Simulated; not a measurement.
A periodic cell of Pt (fcc) whose third vector is tilted, so that it holds one planar fault; atoms relaxed along the normal.

```
CELL_PARAMETERS angstrom
      3.97209     0.00000     0.00000
      0.00000     2.80869     0.00000
      0.00000     0.46812    14.04345
ATOMIC_POSITIONS crystal
  Pt 0.00000 0.84222 0.94669
  Pt 0.50000 0.49112 0.05331
  Pt 0.00000 0.97502 0.14989
  Pt 0.50000 0.45816 0.25103
  Pt 0.00000 0.94160 0.35041
  Pt 0.50000 0.42498 0.45014
  Pt 0.00000 0.90836 0.54986
  Pt 0.50000 0.39173 0.64959
  Pt 0.00000 0.87517 0.74897
  Pt 0.50000 0.35831 0.85011
```

k-points: Γ-centred 10×14×3 mesh; occupations: Fermi-Dirac, 0.10 eV; spin polarisation not allowed. No spin-orbit coupling.

**Question.** By how much is the crystal slipped, and what fault energy does PBE run with an electronic-structure code give against the unslipped cell?

**Answer.** On the {110} plane the upper crystal moved by 2/12 of 1/2<110>, a shift of (0.00, 0.47) Å; the fault energy is 250 mJ/m² at the held height of the stack.
